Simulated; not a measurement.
Where the default PAW files enter, the runs use the earlier of the program's two default sets.

By LDA and PBEsol, the system below comes out a metal.

Data:

```yaml
crystal:
  lattice:
    - [4.02114, 0.00000, 0.00000]
    - [0.00000, 4.28163, 0.00000]
    - [0.00000, 2.14081, 1.23600]
  atoms:
    - { symbol: Co, position: [0.75000, 0.66667, 0.00000] }
    - { symbol: Co, position: [0.25000, 0.33333, 0.00000] }
```

Space group of this cell: P6_3/mmc, hcp (Mg type). The cell is taken as given; by PBEsol its mean pressure is -5.9 GPa.

Signs of the converged moments (0: under 0.4 μB), in the order of the atoms: + +.

The current runs along the normal of the first two printed vectors, the (110) plane. All runs by the program, plane waves and PAW, without spin-orbit coupling; the base is PBEsol.

```tsv
run	mean pressure (GPa)	G/A, both spins (10¹⁵ S/m²)
base	-5.9	1.10
all lengths scaled by 0.98	9.3	1.14
all lengths scaled by 1.02	-17.0	(withheld)
lda in place of pbesol	-14.4	1.12
lengths across the current scaled by 0.98, ions clamped	3.8	1.12
lengths along the current scaled by 1.03, ions clamped	-11.8	(withheld)
```

What belongs in the gaps?


- all lengths scaled by 1.02, G/A, both spins (10¹⁵ S/m²): 1.08
- lengths along the current scaled by 1.03, ions clamped, G/A, both spins (10¹⁵ S/m²): 1.08
